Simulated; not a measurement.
Base system: W in the bcc (W type) structure (space group Im-3m, No. 229; a = 3.184 Å; relaxed with 0.1 eV smearing). Axes: x, y, z lie along the cube axes.

(Cell as relaxed with PBE.)

Levels (PAW): PBE (420 eV, no spin-orbit coupling); r2SCAN (500 eV, no spin-orbit coupling).

Each level relaxes its own structure.

```json
[
 {"base": "volume per atom", "PBE": "16.14 Å³", "r2SCAN": "15.91 Å³"},
 {"base": "lattice parameter a", "PBE": "3.184 Å", "r2SCAN": "3.169 Å"},
 {"base": "band gap", "PBE": "zero", "r2SCAN": "zero"}
]
```

Perturbation: biaxial strain +0.31 %, plane normal [110], relaxed out of plane (Cartesian); in-plane vectors clamped, the third vector and the atoms free.

| quantity | PBE | r2SCAN |
|---|---|---|
| volume per atom | 16.19 Å³ | 15.97 Å³ |
| mean in-plane stress (compression positive) | -1.6 GPa | -1.7 GPa |

PBE's volume per atom lies 0.226 Å³ above r2SCAN's (1.4 %); PBE's in-plane stress lies 0.1 GPa above r2SCAN's. Neither level is exact; r2SCAN is the comparison here, not a measurement.

No phonon test of stability was made. All final runs are without spin polarisation.
